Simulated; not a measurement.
Structure of amorphous Si$_{24}$O$_{51}$Sb$_{2}$ (periodic cell): The frame is taken from the quench, at a set temperature of 300 K (mean kinetic temperature of the stretch 341 K), run with the CHGNet potential and a short-range wall. O atoms were pushed apart under 1.9 Å during the dynamics, to hinder bonds among them. The volume is set by the preparation, not predicted. It is a model cell: composition and starting density were chosen by hand, and all elements were melted together. The stretch lasted under a few ps.

```
CELL_PARAMETERS angstrom
     10.54917     0.00000     0.00000
      0.00000    10.54917     0.00000
      0.00000     0.00000    10.54917
ATOMIC_POSITIONS crystal
  Si 0.87064 0.43874 0.79917
  Si 0.72952 0.89233 0.82194
  Si 0.03446 0.99552 0.58815
  Si 0.67328 0.31553 0.44704
  Si 0.42187 0.33548 0.81228
  Si 0.48510 0.76163 0.74473
  Si 0.12851 0.71683 0.36295
  Si 0.09468 0.62087 0.84657
  Si 0.90623 0.13831 0.80834
  Si 0.66234 0.27317 0.16292
  Si 0.90176 0.76322 0.99774
  Si 0.06858 0.91552 0.19679
  Si 0.94980 0.16143 0.10113
  Si 0.74200 0.52304 0.04256
  Si 0.47465 0.58332 0.96415
  Si 0.22018 0.76236 0.63013
  Si 0.23766 0.15714 0.42534
  Si 0.74077 0.66316 0.64232
  Si 0.44066 0.28698 0.59096
  Si 0.16410 0.31057 0.20968
  Si 0.23101 0.58327 0.12305
  Si 0.39866 0.20098 0.05215
  Si 0.34457 0.98181 0.20105
  Si 0.57942 0.82864 0.30935
  O  0.20552 0.69615 0.22613
  O  0.01181 0.08070 0.72163
  O  0.61921 0.25168 0.30502
  O  0.34730 0.24507 0.91587
  O  0.44652 0.87794 0.24725
  O  0.78205 0.41621 0.42748
  O  0.08652 0.86761 0.34196
  O  0.57956 0.88198 0.79613
  O  0.02060 0.61650 0.38660
  O  0.88048 0.28921 0.75646
  O  0.22500 0.71953 0.48294
  O  0.66697 0.93381 0.36155
  O  0.61890 0.60802 0.00714
  O  0.96956 0.13018 0.95149
  O  0.61424 0.68611 0.29770
  O  0.20960 0.92790 0.13392
  O  0.98794 0.73288 0.87365
  O  0.79207 0.19095 0.12185
  O  0.85960 0.62438 0.06505
  O  0.36586 0.18836 0.50826
  O  0.71634 0.42746 0.16181
  O  0.58575 0.66299 0.67424
  O  0.13800 0.08176 0.51830
  O  0.01163 0.49471 0.82264
  O  0.78103 0.85003 0.96371
  O  0.42813 0.69646 0.86967
  O  0.90618 0.97848 0.51396
  O  0.50831 0.23375 0.73054
  O  0.16924 0.27418 0.36249
  O  0.00036 0.05495 0.19772
  O  0.12102 0.88208 0.65228
  O  0.18639 0.65362 0.73217
  O  0.49457 0.45642 0.87607
  O  0.78840 0.79411 0.71586
  O  0.42090 0.05242 0.08470
  O  0.54077 0.37388 0.50985
  O  0.17331 0.46092 0.19810
  O  0.03186 0.28264 0.13745
  O  0.29000 0.25536 0.14468
  O  0.53431 0.25747 0.07710
  O  0.73702 0.19095 0.51651
  O  0.38129 0.56901 0.09297
  O  0.30218 0.06244 0.32601
  O  0.78705 0.42561 0.93085
  O  0.79429 0.53306 0.70447
  O  0.98557 0.81686 0.11315
  O  0.34042 0.37818 0.68383
  O  0.76448 0.70437 0.49558
  O  0.78053 0.04371 0.80291
  O  0.37269 0.81651 0.65973
  O  0.16807 0.60488 0.98196
  Sb 0.72575 0.00523 0.53368
  Sb 0.81898 0.59067 0.34757
```

Level of theory: PBE, scalar-relativistic without spin-orbit coupling (plane waves to 420 eV, PAW). Sampling: the zone centre alone; Fermi-Dirac width 0.02 eV; no spin polarisation.

**Question.** What static pressure (without the ions' kinetic part) does the frame have on this sampling and cutoff?

**Answer.** 0.67 GPa

**Question.** List the forces that the calculation returns.

**Answer.** 
```csv
atom,Fx,Fy,Fz
Si1,-0.36,-1.42,0.70
Si2,0.76,0.71,-0.20
Si3,2.31,1.39,2.76
Si4,-0.87,-1.76,-1.60
Si5,-0.38,-0.46,-0.25
Si6,2.50,0.45,0.15
Si7,0.39,0.08,-1.00
Si8,-1.33,0.21,2.30
Si9,-0.41,1.64,0.69
Si10,2.16,1.12,-0.67
Si11,0.64,-1.93,0.96
Si12,0.32,0.20,-0.46
Si13,-2.98,0.30,-0.61
Si14,0.77,-0.23,-0.33
Si15,-0.69,-0.42,0.51
Si16,1.11,2.32,-0.16
Si17,0.06,-2.22,2.31
Si18,-1.39,1.22,0.51
Si19,0.00,1.72,2.88
Si20,0.21,0.93,0.38
Si21,-0.74,-0.04,0.23
Si22,-1.14,-0.30,0.23
Si23,-1.63,-0.03,-0.79
Si24,-1.55,-1.28,-1.35
O25,0.22,-0.56,0.21
O26,0.58,-1.10,-1.85
O27,0.24,0.32,2.22
O28,0.14,0.58,-0.96
O29,0.95,-1.08,0.71
O30,0.72,1.51,0.20
O31,-0.65,-0.36,0.26
O32,-1.18,-0.09,0.14
O33,-1.58,-0.51,0.32
O34,0.00,-1.06,0.53
O35,0.49,-0.22,0.60
O36,0.95,1.60,0.32
O37,0.30,0.46,0.41
O38,-0.51,0.10,0.06
O39,-0.17,0.11,-0.27
O40,1.46,0.85,0.32
O41,0.27,0.29,-0.12
O42,0.09,-0.11,0.08
O43,-0.76,0.28,-0.48
O44,-0.55,-0.23,-0.34
O45,-0.69,-0.56,-0.44
O46,-0.46,0.29,-0.15
O47,1.09,1.14,-1.66
O48,0.24,-0.55,-0.40
O49,-0.53,0.43,-0.48
O50,-0.50,-0.48,1.15
O51,-0.50,-0.53,-0.95
O52,0.54,0.09,-1.57
O53,-0.76,1.13,-1.39
O54,-0.10,-0.98,0.22
O55,0.02,-1.51,-0.76
O56,0.44,-0.10,-0.68
O57,-1.08,-0.70,0.24
O58,0.67,0.21,0.44
O59,-0.80,-0.43,0.30
O60,0.50,-0.81,0.12
O61,0.42,1.12,-0.40
O62,0.41,0.65,0.33
O63,-0.10,-0.46,0.40
O64,2.71,1.22,0.09
O65,-0.40,0.24,-0.16
O66,1.44,0.00,-1.48
O67,0.37,-0.96,-1.43
O68,0.16,0.59,-0.46
O69,0.24,0.14,-0.73
O70,0.00,0.82,0.21
O71,0.48,-0.19,-0.51
O72,0.74,-1.47,0.59
O73,-0.69,-0.92,-0.15
O74,-1.99,-0.57,-0.66
O75,0.19,-0.17,0.18
Sb76,-1.03,0.05,0.49
Sb77,0.22,0.27,0.16
```
(forces in eV/Å)
